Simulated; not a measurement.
Start of a relaxation of (ZnO)19/(CdO)1 wurtzite (0001) superlattice on ZnO (CdO held in this type, which need not be the stable form):

```
CELL_PARAMETERS angstrom
      3.27948     0.00000     0.00000
     -1.63974     2.84012     0.00000
      0.00000     0.00000    53.41315
ATOMIC_POSITIONS crystal
  Zn 0.33333 0.66667 0.00000
  O  0.33333 0.66667 0.03727
  Zn 0.66667 0.33333 0.04956
  O  0.66667 0.33333 0.08682
  Zn 0.33333 0.66667 0.09911
  O  0.33333 0.66667 0.13638
  Zn 0.66667 0.33333 0.14867
  O  0.66667 0.33333 0.18593
  Zn 0.33333 0.66667 0.19822
  O  0.33333 0.66667 0.23549
  Zn 0.66667 0.33333 0.24778
  O  0.66667 0.33333 0.28504
  Zn 0.33333 0.66667 0.29733
  O  0.33333 0.66667 0.33460
  Zn 0.66667 0.33333 0.34689
  O  0.66667 0.33333 0.38415
  Zn 0.33333 0.66667 0.39644
  O  0.33333 0.66667 0.43371
  Zn 0.66667 0.33333 0.44600
  O  0.66667 0.33333 0.48327
  Zn 0.33333 0.66667 0.49556
  O  0.33333 0.66667 0.53282
  Zn 0.66667 0.33333 0.54511
  O  0.66667 0.33333 0.58238
  Zn 0.33333 0.66667 0.59467
  O  0.33333 0.66667 0.63193
  Zn 0.66667 0.33333 0.64422
  O  0.66667 0.33333 0.68149
  Zn 0.33333 0.66667 0.69378
  O  0.33333 0.66667 0.73104
  Zn 0.66667 0.33333 0.74333
  O  0.66667 0.33333 0.78060
  Zn 0.33333 0.66667 0.79289
  O  0.33333 0.66667 0.83015
  Zn 0.66667 0.33333 0.84244
  O  0.66667 0.33333 0.87971
  Zn 0.33333 0.66667 0.89200
  O  0.33333 0.66667 0.92927
  Cd 0.66667 0.33333 0.94376
  O  0.66667 0.33333 0.98771
```

Computed with PBE (plane waves to 420 eV, PAW). No spin–orbit coupling. Its k-point mesh 12×12×1, Fermi–Dirac width 0.01 eV.

Held fixed: cell quantities a, b, angles; free forces relaxed under 0.02 eV/Å.

Question: What does it relax into, and how much energy is released?

Answer: The energy falls by 0.307 eV, and the end has space group P3m1, which the start had and the run cannot lower.

```
CELL_PARAMETERS angstrom
      3.27948     0.00000     0.00000
     -1.63974     2.84012     0.00000
      0.00000     0.00000    53.56735
ATOMIC_POSITIONS crystal
  Zn 0.33333 0.66667 0.00085
  O  0.33333 0.66667 0.03821
  Zn 0.66667 0.33333 0.05029
  O  0.66667 0.33333 0.08764
  Zn 0.33333 0.66667 0.09973
  O  0.33333 0.66667 0.13709
  Zn 0.66667 0.33333 0.14918
  O  0.66667 0.33333 0.18653
  Zn 0.33333 0.66667 0.19862
  O  0.33333 0.66667 0.23598
  Zn 0.66667 0.33333 0.24807
  O  0.66667 0.33333 0.28542
  Zn 0.33333 0.66667 0.29751
  O  0.33333 0.66667 0.33487
  Zn 0.66667 0.33333 0.34696
  O  0.66667 0.33333 0.38431
  Zn 0.33333 0.66667 0.39641
  O  0.33333 0.66667 0.43376
  Zn 0.66667 0.33333 0.44585
  O  0.66667 0.33333 0.48321
  Zn 0.33333 0.66667 0.49530
  O  0.33333 0.66667 0.53265
  Zn 0.66667 0.33333 0.54475
  O  0.66667 0.33333 0.58210
  Zn 0.33333 0.66667 0.59419
  O  0.33333 0.66667 0.63155
  Zn 0.66667 0.33333 0.64364
  O  0.66667 0.33333 0.68099
  Zn 0.33333 0.66667 0.69309
  O  0.33333 0.66667 0.73044
  Zn 0.66667 0.33333 0.74253
  O  0.66667 0.33333 0.77988
  Zn 0.33333 0.66667 0.79199
  O  0.33333 0.66667 0.82932
  Zn 0.66667 0.33333 0.84146
  O  0.66667 0.33333 0.87876
  Zn 0.33333 0.66667 0.89089
  O  0.33333 0.66667 0.92772
  Cd 0.66667 0.33333 0.94701
  O  0.66667 0.33333 0.98878
```
